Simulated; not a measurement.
**PtS₂ in the CdI2 type structure (space group P-3m1, No. 164; layered, stacked along the Cartesian z axis)**

PtS$_{2}$ is modelled in the trigonal space group P-3m1 (No. 164), the CdI2 type structure, Pearson symbol hP3. Conventional cell: a = 3.5837 Å, b = 3.5837 Å, c = 4.6560 Å, α = 90.00°, β = 90.00°, γ = 120.00°. Pt on 1a is surrounded by 6 S at 2.395 Å (octahedral). S on 2d is coordinated by 3 Pt at 2.395 Å (trigonal pyramidal). (Neighbours: up to the widest gap in distance over summed covalent radii, below 1.35, at either atom; cation-cation and far metal-metal contacts left out.)

The values are results of plane-wave PAW DFT at the PBE-D3(BJ) level (unnamed code 420 eV), no SOC, earlier PAW set, not measurements. k-mesh 15×15×10 (Γ-centred); smearing 0.05 eV (Fermi–Dirac).

The volume per atom is 17.26 Å³ and the density is 8.31 g/cm³. The band gap is zero. The total energy is -4777.053 eV/atom (σ→0; compares only within this code and set-up).

Spin-orbit coupling, missing from the scalar runs, can matter with Pt. No phonon test of stability was made. All final runs are without spin polarisation. A zero or small gap of PtS2 can be the functional's error rather than a property of the material.
